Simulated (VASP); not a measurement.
Pb: energy against strain

Pb (fcc, Fm-3m, 31.757 Å³/atom and stress up to 0.08 GPa in the relaxed cell, cube axes along x, y and z) under an equal strain ε along x and y, with z held. PBE in VASP (plane waves, PAW), 480 eV, 16×16×16 Γ-centred mesh, Methfessel-Paxton smearing 0.10 eV.

Here s stands for strain and y for E less E0.

```csv
strain (%),E less E0 (meV/atom)
-1.50,4.52
-1.00,2.11
-0.50,0.63
0.00,0.00
0.50,0.15
1.00,1.07
1.50,2.72
3.00,?
```

The 7 complete rows are fitted with a parabola, y against s. Least squares gives y = -0.012 - 0.5686·s + 1.6124·s². Residuals (row less fit): 0.051, -0.059, -0.045, 0.012, 0.043, 0.038, -0.043; standard error 0.058 (degrees of freedom: 4). Twice the quadratic coefficient over the volume, 2 × 1.6124 meV × 10⁴ × 0.1602 / 31.757 Å³, is the elastic constants 2(C11 + C12) = about 160 GPa.

Task: Predict the withheld y at s = 3.00 from the fit, and compare with the calculation.

Result: y = -0.012 - 0.5686 × 3.0 + 1.6124 × 3.0² = 12.794 meV/atom. The calculation gives 12.13 meV/atom, 0.664 meV/atom below the prediction (5.5 % of the range of y in the table). The row lies outside the fitted rows, so this is an extrapolation. From the scatter of the fitted rows alone, a prediction at this place has a standard error of 0.222 meV/atom, so the miss is 3.0 times that.

A polynomial of degree 3 through the 12 other runs of the series gives 11.77 there. In a metal these values are sensitive to mesh and smearing; energies are taken to zero smearing, stresses follow the free energy. Spin-orbit coupling is left out, which can shift these values for the heavy elements here. Rows are the converged runs of the series near zero and its far end, less any whose ions stayed unrelaxed beside relaxed ones; series whose fitted rows scatter by over a few per cent of the range, as at a crossing or softening among them, aren't shown in this form. Most that stay on the fit to the last digits aren't either.
